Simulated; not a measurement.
Cost and result by functional for the adsorption energy of Cl on the 1x1 (0001) surface of Ti3Al (cut with top plane Al + 3 Ti), one in a 1x1 cell, started at the site 'hollow Al-Ti-Ti', in the program (plane waves, PAW). Single points on the PBE structure, on one kind of machine; costs are rough ratios of the slab run's core time (references not counted) to the cheapest single point. r2SCAN's cost holds its higher cutoff (500 against 420 eV). Differences are taken against r2SCAN for comparison alone: no measured value is at hand, so the table doesn't rank accuracy.

Host crystal: Ti3Al, a metal or without a clear band gap (PBE).

Model: 17-atom slab, 7.1 Å thick at the start under the adsorbate (thin: gaps and levels are the slab's own), 6x6x1 mesh, Fermi-Dirac 0.1 eV, dipole correction, 8 atoms held, the rest relaxed; start symmetry kept, larger cells not searched; no spin, no spin-orbit, no U, no dispersion correction. At the end it is bonded to 3 Ti. In PBE this state lies 0.09 eV over the lowest of the starts that converged ('hollow Al-Ti-Ti over Ti at depth 2.3 Å'). These notes are the PBE run's. Adsorption energies are against ½ Cl2(g). A negative adsorption energy means that the adsorbate is more stable on the surface than in its reference.

| functional | relative cost | adsorption energy (eV) | less r2SCAN (eV) |
|---|---|---|---|
| RPBE | 1 | -3.28 | 0.65 |
| r2SCAN | 2 | -3.93 | 0.00 |
| PBE (the relaxed run's value) | – | -3.48 | 0.45 |

The values span 0.65 eV, while the single points' costs differ by a factor of roughly 2. Differences are of unrounded values.

The program is an electronic-structure code.
